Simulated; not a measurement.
**A computed series for ZrSe2: response to strain**

Base system: ZrSe2 in the CdI2 type structure (space group P-3m1, No. 164; a = 3.660 Å, c = 5.841 Å; layered, stacked along the Cartesian z axis; relaxed with 0.1 eV smearing). Axes: x lies along a and z along c of the hexagonal cell.

Strains are applied to the cell and any free atomic positions relax.

Calculations: unnamed code, PBEsol-D3(BJ), PAW, cutoff 420 eV, no spin-orbit coupling.

Notes on the quantities. pressure: mean of the normal stresses, compression positive; energy relative to the base: free energy F.

| case | pressure | energy relative to the base | volume per atom | largest internal atomic displacement |
|---|---|---|---|---|
| base | 0.0 GPa | 0 meV/atom | 22.59 Å³ | – |
| uniaxial strain ε_zz = −3.00 % | 1.5 GPa | +6.1 meV/atom | 21.91 Å³ | 0.033 Å |
| uniaxial strain ε_zz = −2.50 % | 1.2 GPa | +4.1 meV/atom | 22.02 Å³ | 0.028 Å |
| uniaxial strain ε_zz = −2.00 % | 0.9 GPa | +2.6 meV/atom | 22.13 Å³ | 0.022 Å |
| uniaxial strain ε_zz = −1.00 % | … | … | 22.36 Å³ | … |
| uniaxial strain ε_zz = −0.50 % | 0.2 GPa | +0.1 meV/atom | 22.47 Å³ | – |
| uniaxial strain ε_zz = +0.50 % | -0.2 GPa | +0.1 meV/atom | 22.70 Å³ | – |
| uniaxial strain ε_zz = +1.50 % | -0.5 GPa | +1.2 meV/atom | 22.92 Å³ | 0.019 Å |
| uniaxial strain ε_zz = +2.00 % | -0.6 GPa | +2.1 meV/atom | 23.04 Å³ | 0.025 Å |
| uniaxial strain ε_zz = +2.50 % | -0.8 GPa | +3.2 meV/atom | 23.15 Å³ | 0.031 Å |

Problem. Some entries are withheld; estimate them.

Solution. 
- uniaxial strain ε_zz = −1.00 %, pressure: 0.4 GPa
- uniaxial strain ε_zz = −1.00 %, energy relative to the base: +0.6 meV/atom
- uniaxial strain ε_zz = −1.00 %, largest internal atomic displacement: 0.011 Å

Whether these cells are dynamically stable was not tested. All final runs are without spin polarisation.
